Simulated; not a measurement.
Output of an unnamed-code run (abridged):

```
WARN basis.ecutwfc = 420 eV, the default
WARN dft: RAYON_NUM_THREADS=1 ignored (pool sized by the plan → 1); use --threads N
Pseudopotentials: kind: paw
Pseudopotential: In, paw, valence charge 13
Pseudopotential: Ga, paw, valence charge 13
Pseudopotential: Cu, paw, valence charge 19
Pseudopotential: Ag, paw, valence charge 19
Pseudopotential: Se, paw, valence charge 16
Crystal: 8 atoms, lattice volume = 193.083 Å³
Basis set: ecut = 420 eV, 3771 PW (Γ)
Bands: 77, of which v1, the nominal top of the filled ones, is band 64 counted from 1 (63 counted from 0)
Symmetry: 4 space group operations
Space group: I-4 (ITA 82), of the structure as read, at distance tolerance 5.8e-5 Å
k-points: 21 of 125 (time reversal used)
PAW frozen core: In, regenerated for the run's functional, and the local potential with it
PAW frozen core: Ga, regenerated for the run's functional, and the local potential with it
PAW frozen core: Cu, regenerated for the run's functional, and the local potential with it
PAW frozen core: Ag, regenerated for the run's functional, and the local potential with it
PAW frozen core: Se, regenerated for the run's functional, and the local potential with it
Initial density: superposition of atomic densities (chi_scale 0.1, normalization cell, long waves kept (reshape's long-wave potential 0.01 eV rms))
Initial wavefunctions: pseudopotential atomic-orbital guess
Eigensolver: davidson
Functional: x = slater, c = lda
SCF iter   1: F=—  HF=-44715.307472 eV  |F-HF|=—  |Δ(HF+E_count)|=         —  Δρ=4.10e-2  dr2=2.76e0  ethr=3.10e-3  ⟨swp⟩=5.9  Hψ=5412  notcnv=0  defer=9
all-band conjugate gradients solve this SCF's bands
preconditioner: auto → Resta (q_TF=auto, 2.548 Å⁻¹)
SCF iter   2: F=—  HF=-44714.584860 eV  |F-HF|=—  |Δ(HF+E_count)|=   7.23e-1  S|Δr|=    0.00e0  Δρ=2.70e-2  dr2=8.34e-1  ethr=2.16e-3  ⟨swp⟩=3.0  Hψ=2701  notcnv=0  defer=150
SCF iter   3: F=—  HF=-44714.525779 eV  |F-HF|=—  |Δ(HF+E_count)|=   5.91e-2  S|Δr|=    0.00e0  Δρ=2.29e-2  dr2=7.30e-1  ethr=6.52e-4  ⟨swp⟩=2.0  Hψ=3002  notcnv=0  defer=150
SCF iter   4: F=—  HF=-44714.337833 eV  |F-HF|=—  |Δ(HF+E_count)|=   1.88e-1  S|Δr|=    0.00e0  Δρ=9.71e-3  dr2=1.16e-1  ethr=5.70e-4  ⟨swp⟩=2.0  Hψ=3340  notcnv=0  defer=148
SCF iter   5: F=—  HF=-44714.323327 eV  |F-HF|=—  |Δ(HF+E_count)|=   1.45e-2  S|Δr|=    0.00e0  Δρ=2.37e-3  dr2=8.59e-3  ethr=9.05e-5  ⟨swp⟩=2.0  Hψ=2436  notcnv=0  defer=148
SCF iter   6: F=—  HF=-44714.322703 eV  |F-HF|=—  |Δ(HF+E_count)|=   6.24e-4  S|Δr|=    0.00e0  Δρ=5.74e-4  dr2=8.94e-4  ethr=6.71e-6  ⟨swp⟩=2.0  Hψ=2265  notcnv=0  defer=148
SCF iter   7: F=—  HF=-44714.322819 eV  |F-HF|=—  |Δ(HF+E_count)|=   1.16e-4  S|Δr|=    0.00e0  Δρ=5.12e-4  dr2=4.79e-4  ethr=6.98e-7  ⟨swp⟩=2.0  Hψ=2242  notcnv=0  defer=148
SCF iter   8: F=—  HF=-44714.322793 eV  |F-HF|=—  |Δ(HF+E_count)|=   2.55e-5  S|Δr|=    0.00e0  Δρ=1.15e-4  dr2=2.33e-5  ethr=3.74e-7  ⟨swp⟩=2.0  Hψ=2225  notcnv=0  defer=148
SCF iter   9: F=—  HF=-44714.322807 eV  |F-HF|=—  |Δ(HF+E_count)|=   1.34e-5  S|Δr|=    0.00e0  Δρ=6.08e-5  dr2=4.85e-6  ethr=1.82e-8  ⟨swp⟩=2.0  Hψ=2724  notcnv=0  defer=148
SCF iter  10: F=—  HF=-44714.322809 eV  |F-HF|=—  |Δ(HF+E_count)|=   2.43e-6  S|Δr|=    0.00e0  Δρ=2.77e-5  dr2=1.03e-6  ethr=3.79e-9  ⟨swp⟩=3.0  Hψ=2746  notcnv=0  defer=148
SCF iter  11: F=—  HF=-44714.322809 eV  |F-HF|=—  |Δ(HF+E_count)|=   1.35e-7  S|Δr|=    0.00e0  Δρ=1.07e-5  dr2=1.45e-7  ethr=8.04e-10  ⟨swp⟩=2.0  Hψ=2708  notcnv=0  defer=148
SCF iter  12: F=-44714.322809 eV  HF=-44714.322809 eV  |F-HF|=5.94e-8  |Δ(HF+E_count)|=   3.64e-9  S|Δr|=    0.00e0  Δρ=7.38e-6  dr2=6.81e-8  ethr=7.81e-11  ⟨swp⟩=10.2  Hψ=7897  notcnv=0
SCF 1 converged in 12 iterations: F = -44714.322809 eV  dr2 = 6.81e-8
SCF converged after 12 iterations
Stability not checked (fill_not_monotonic)
Free energy (F): -44714.322809 eV
Harris-Foulkes:  -44714.322809 eV  (|F-HF|=5.94e-8)
Internal energy: -44714.323658 eV  (E = F + TS)
E sigma→0 (E₀):  -44714.323021 eV
Entropy (-TS):   0.000849 eV (0.106 meV/atom)
Fermi energy:    7.881145 eV
Step filling:    the computed levels leave a gap of 0.1202 eV = 1.2 smearing widths
--- Per-component energies (eV) ---
  E_band       = -2587.081333
  E_kinetic    = 1506.671217
  E_local      = -23037.719211  (includes V_loc(G=0)·N_el)
  E_nonlocal   = -220.173246
  E_hartree    = 11342.201876
  E_xc         = -768.569879
  E_vxc        = -796.433232  (∫ρ·V_xc dr)
  E_paw        = -19745.200981  (= ΣΔE_a)
  E_vpaw       = -2723.803964  (= ΣTr[D̂ρ^β])
  E_aug_tail   = -0.000328  (compensation charges beyond the density's cutoff)
  E_ewald      = -13803.590031
  E_core_change = 12.056924  (= ΣΔE_core)
  E_smearing   = 0.000849  (= −TS)
  E_closure    = -0.000000  (closes the sum)
  Σ components = -44714.322809   (vs F -44714.322809, Δ=0.00e0)
--- Forces (eV/Å), atoms counted from 1 ---
  atom   1  In     0.00000000     0.00000000     0.00000000
  atom   2  Ga     0.00000000     0.00000000     0.00000000
  atom   3  Cu    -0.00000000    -0.00000000     0.00000000
  atom   4  Ag    -0.00000000    -0.00000000     0.00000000
  atom   5  Se     0.22369831    -0.01455217     0.05011145
  atom   6  Se    -0.01455217    -0.22369831    -0.05011145
  atom   7  Se    -0.22369831     0.01455217     0.05011145
  atom   8  Se     0.01455217     0.22369831    -0.05011145
  max |Σ_I F_I| component: 4.16e-17 eV/Å
--- Stress (GPa, compression-positive) ---
       -1.930710      -0.000000      -0.000000
        0.000000      -1.930710      -0.000000
       -0.000000      -0.000000      -1.863876
  P = ⅓ Tr σ = -1.9084 GPa (-19.084 kbar)
  The stress holds the Pulay correction. Without it, at fixed plane waves, as pw.x and ABINIT print it: P = -1.9392 GPa
--- Band table (eV; the first three rows and the last of 21) ---
  k-point 0: bands = ["-102.8831", "-82.9851", "-60.7420", "-60.7140", "-60.7140", "-46.5523", "-46.5381", "-46.5381", "-39.9968", "-39.9968", "-39.9967", "-39.9967", "-39.9951", "-39.9950", "-39.9948", "-39.9948", "-39.9418", "-39.9417", [...]
  k-point 1: bands = ["-102.8831", "-82.9851", "-60.7420", "-60.7141", "-60.7140", "-46.5523", "-46.5381", "-46.5381", "-39.9968", "-39.9968", "-39.9968", "-39.9967", "-39.9951", "-39.9950", "-39.9948", "-39.9948", "-39.9418", "-39.9417", [...]
  k-point 2: bands = ["-102.8831", "-82.9851", "-60.7420", "-60.7141", "-60.7141", "-46.5523", "-46.5381", "-46.5381", "-39.9968", "-39.9968", "-39.9968", "-39.9967", "-39.9950", "-39.9949", "-39.9949", "-39.9949", "-39.9417", "-39.9417", [...]
  k-point 20: bands = ["-102.8831", "-82.9851", "-60.7420", "-60.7141", "-60.7140", "-46.5523", "-46.5381", "-46.5381", "-39.9968", "-39.9968", "-39.9968", "-39.9967", "-39.9950", "-39.9950", "-39.9948", "-39.9948", "-39.9417", "-39.9417", [...]
```

The structure:

```
CELL_PARAMETERS angstrom
     -2.91863     2.91863     5.66664
      2.91863    -2.91863     5.66664
      2.91863     2.91863    -5.66664
ATOMIC_POSITIONS crystal
  In 0.50000 0.50000 0.00000
  Ga 0.75000 0.25000 0.50000
  Cu 0.00000 0.00000 0.00000
  Ag 0.25000 0.75000 0.50000
  Se 0.65441 0.62618 0.52969
  Se 0.37382 0.90351 0.02823
  Se 0.09649 0.12472 0.47031
  Se 0.87528 0.34559 0.97177
```

Task: What input produced this log?

Result: Other spellings and defaults could give the same log, and not every line can be read from it. The input that was run (DFT, LDA (PW92), plane waves, PAW files made with PBE):

Unnamed-code input:
```yaml
crystal:
  lattice:
    - [-2.91863000, 2.91863000, 5.66663800]
    - [2.91863000, -2.91863000, 5.66663800]
    - [2.91863000, 2.91863000, -5.66663800]
  atoms:
    - { symbol: In, position_ang: [0.00000000, 0.00000000, 5.66663800] }
    - { symbol: Ga, position_ang: [0.00000000, 2.91863000, 2.83331900] }
    - { symbol: Cu, position_ang: [0.00000000, 0.00000000, 0.00000000] }
    - { symbol: Ag, position_ang: [2.91863000, 0.00000000, 2.83331900] }
    - { symbol: Se, position_ang: [1.46357620, 1.62836205, 4.25507847] }
    - { symbol: Se, position_ang: [1.62836205, -1.46357620, 7.07819753] }
    - { symbol: Se, position_ang: [1.45505380, 1.29026795, -1.41155953] }
    - { symbol: Se, position_ang: [1.29026795, 4.38220620, 1.41155953] }
kpoints:
  mp_grid: { grid: [5, 5, 5] }
hamiltonian:
  xc: lda
  pseudopotentials: { paw: { folder: ./paw }, kind: paw }
scf:
  occupations: { method: methfessel_paxton, width: 0.1 }
output:
  forces: true
  eigenvalues: true
  stress: true
```

The starting cell comes from a database of computed structures (which also holds hypothetical and non-ambient phases and stackings), without a prior relaxation at this level. Its lattice was rescaled by a random factor within 2.5 % of one. Spin polarisation is off. The unnamed code's pressure includes its estimate of the finite-basis (Pulay) stress. The gap of 0.1202 eV in the log is that of the levels on this k-mesh, and mesh or smearing make it unsure.

The unnamed code is a program for electronic structure.
